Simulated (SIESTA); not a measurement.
One base run on KCSN (Ima2, 8 atoms in the cell) and variants with one or two settings moved

```xyz
8
Lattice="-3.9552 3.3795 3.3754 3.9552 -3.3795 3.3754 3.9552 3.3795 -3.3754" Properties=species:S:1:pos:R:3 pbc="T T T"
K      0.0000     0.0000     1.6894
K      3.9552     0.0000     1.6894
C      1.9776     3.5338     1.8450
C     -1.9776     3.2252     1.8450
S      1.9776     2.3685     0.6862
S      1.9776     1.0110     4.0616
N      5.9329     0.9840    -0.6818
N     -1.9776     2.3954     2.6936
```

Base run A: LDA PW92, numerical atomic orbitals DZP, PseudoDojo LDA standard norm-conserving potentials (rewritten from UPF to PSML) in SIESTA, self-consistent single point.

Its settings: XC.functional = LDA; XC.authors = PW92; potentials = PseudoDojo LDA standard; PAO.BasisSize = DZP; PAO.EnergyShift = 0.005 Ry; MeshCutoff = 300 Ry; kgrid.MonkhorstPack = 4 4 4; OccupationFunction = FD; ElectronicTemperature = 10 K; MaxSCFIterations = 150; SCF.Mixer.Method = Broyden; SCF.Mixer.Weight = 0.25; SCF.Mixer.History = 6; SCF.DM.Tolerance = 1.0E-05.

The starting cell comes from a database of computed structures (which also holds hypothetical and non-ambient phases and stackings), without a prior relaxation at this level. Values carry the incompleteness of an atom-centred basis. The basis of the alkali or alkaline-earth atoms may lack their empty d shell, which can raise the gap. In the base run, forces exceed 1 eV/Å.

Runs:
- B: XC.functional: LDA → GGA; XC.authors: PW92 → PBEsol; pseudopotentials: PseudoDojo LDA standard → PseudoDojo PBEsol standard [GGA PBEsol]
- C: XC.functional: LDA → GGA; XC.authors: PW92 → BLYP; pseudopotentials: PseudoDojo LDA standard → PseudoDojo PBE standard [GGA BLYP]

```csv
run,pressure (GPa),largest force (eV/Å),gap on the mesh (eV)
A,-0.02,2.246,3.943
B,2.07,2.757,4.193
C,4.59,2.993,4.276
```

Run C against A: The pressure goes from -0.02 to 4.59 GPa, the largest force goes from 2.246 to 2.993 eV/Å and the gap on the mesh goes from 3.943 to 4.276 eV.

Run B against A: The pressure goes from -0.02 to 2.07 GPa, the largest force goes from 2.246 to 2.757 eV/Å and the gap on the mesh goes from 3.943 to 4.193 eV.

Left out of this page: 5 runs of the series held back from this collection.
